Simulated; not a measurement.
Crystal: LiBr (Fm-3m, rock salt, 2 atoms a cell, 20.2 Å³ an atom); both levels run on this one cell.

Complex bands along the normal of (111) by the program (plane waves, PAW, no spin-orbit coupling). r2SCAN gives a gap of 5.97 eV and a slowest mid-gap decay of 0.346 1/Å.

**Question.** What does PBE give on the same cell, and what does that do to the current through 2 nm?

**Answer.** Gap 5.07 eV, κ = 0.317 1/Å. The mid-gap transmission through 2 nm changes by exp(2 × 20 × (0.346 − 0.317)) = a factor of 3.2 against r2SCAN.

The program is a code for electronic structure.
